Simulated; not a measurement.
Take CsPbBr3 in the cubic perovskite structure (space group Pm-3m, No. 221) as the base.

```
CELL_PARAMETERS angstrom
      6.00278     0.00000     0.00000
      0.00000     6.00278     0.00000
      0.00000     0.00000     6.00278
ATOMIC_POSITIONS crystal
  Cs 0.00000 0.00000 0.00000
  Pb 0.50000 0.50000 0.50000
  Br 0.50000 0.00000 0.50000
  Br 0.00000 0.50000 0.50000
  Br 0.50000 0.50000 0.00000
```

Cartesian axes are those of the cell as printed.

All numbers come from PBE (PAW, no SOC).

It is then changed as follows: an isotropic linear strain of +1.20 %, atoms relaxed at fixed cell.

Problem. Predict the stress tensor and what it implies for the stiffness.

Solution. Stress of the strained cell less that of the base (GPa, compression positive):
```
  -0.61    0.00    0.00
   0.00   -0.61    0.00
   0.00    0.00   -0.61
```

Then B = −ΔP/(ΔV/V₀) with ΔV/V₀ = 0.0364 gives secant stiffness values (nonlinear terms included at this strain): B ≈ 17 GPa.

No phonon test of stability was made. Many cubic perovskites are stable only at high temperature; tilts and polar distortions were not tested. This is not the structure that CsPbBr3 has at room temperature and ambient pressure.
